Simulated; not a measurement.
Start from RbBr in the rock salt structure (space group Fm-3m, No. 225).

```
CELL_PARAMETERS angstrom
      0.00000     3.50886     3.50886
      3.50886     0.00000     3.50886
      3.50886     3.50886     0.00000
ATOMIC_POSITIONS crystal
  Rb 0.00000 0.00000 0.00000
  Br 0.50000 0.50000 0.50000
```

Cartesian axes are those of the cell as printed.

Level of theory: PBE, PAW, 420 eV (no spin-orbit coupling).

Strains are applied to the cell and any free atomic positions relax.

One change was made to it. Results:

```json
[
 {"quantity": "valence-band top at Γ (three highest levels, from the VBM)", "base": "0.00, 0.00, 0.00 eV", "after": "0.00, 0.00, -0.01 eV"},
 {"quantity": "gap character", "base": "direct at Γ", "after": "direct at Γ"},
 {"quantity": "band gap", "base": "4.19 eV", "after": "4.16 eV"}
]
```

Q: Which of these changes matches the shifts?
A) uniaxial strain ε_zz = −1.00 %
B) uniaxial strain ε_zz = +1.00 %
C) uniaxial strain ε_zz = +3.00 %

A: B, uniaxial strain ε_zz = +1.00 %. For comparison, the band gap in the other runs: uniaxial strain ε_zz = +3.00 % gives 4.12 eV; uniaxial strain ε_zz = −1.00 % gives 4.21 eV.

Stability against distortions was not tested. Labels are those of the standard path for the cell's own space group.
